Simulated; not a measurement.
Convergence test for Rb2CuBiF6 (Fm-3m, 10 atoms in the cell)

```xyz
10
Lattice="0.0000 4.5233 4.5233 4.5233 0.0000 4.5233 4.5233 4.5233 0.0000" Properties=species:S:1:pos:R:3 pbc="T T T"
Rb     6.7850     6.7850     6.7850
Rb     2.2617     2.2617     2.2617
Cu     4.5233     4.5233     4.5233
Bi     0.0000     0.0000     0.0000
F      2.2924     4.5233     4.5233
F      6.7542     4.5233     4.5233
F      4.5233     2.2924     4.5233
F      4.5233     6.7542     4.5233
F      4.5233     4.5233     2.2924
F      4.5233     4.5233     6.7542
```

Level of theory: PBE0, default PAW files made with PBE (plane waves).

The starting cell comes from a database of computed structures (which also holds hypothetical and non-ambient phases and stackings), without a prior relaxation at this level. Spin-orbit coupling is off. The program's pressure includes its estimate of the finite-basis (Pulay) stress. Another mesh or the band path of this cell gives a smaller gap, so this value is not converged in the mesh.

Held fixed: basis.ecutwfc = 420 eV; hamiltonian.xc = pbe0; hamiltonian.pseudopotentials = {kind: paw} (the program's default PAW files); scf.occupations.method = fixed.

ΔF is the free energy per atom less that of the last row (4 4 4).

The series runs over kpoints.mp_grid.grid = 1 1 1; 2 2 2; 3 3 3; 4 4 4.

Question: From which setting on does the pressure stay within 0.2 GPa of the last one?

Answer: From kpoints.mp_grid.grid = 2 2 2 on; the one before it is off by 2.9 GPa. The value it settles on is -1.6 GPa at this level of theory and with the other settings as held.

Question: From which setting on does the gap on the mesh stay within 0.05 eV of the last one?

Answer: Only the last setting itself: the one before it still differs by 0.25 eV, so the series does not show convergence to this tolerance.

```tsv
kpoints.mp_grid.grid	ΔF (meV/atom)	pressure (GPa)	largest force (eV/Å)	gap on the mesh (eV)	k-points	iterations
1 1 1	142.9	1.27	1.140	3.769	1	27
2 2 2	2.8	-1.56	0.512	3.316	3	20
3 3 3	-0.02	-1.62	0.490	3.571	4	19
4 4 4	0.00	-1.61	0.490	3.324	8	19
```

The gap is read on the k-point mesh of the run and can differ from the gap over the whole zone at this level.

Keys are those of the program.
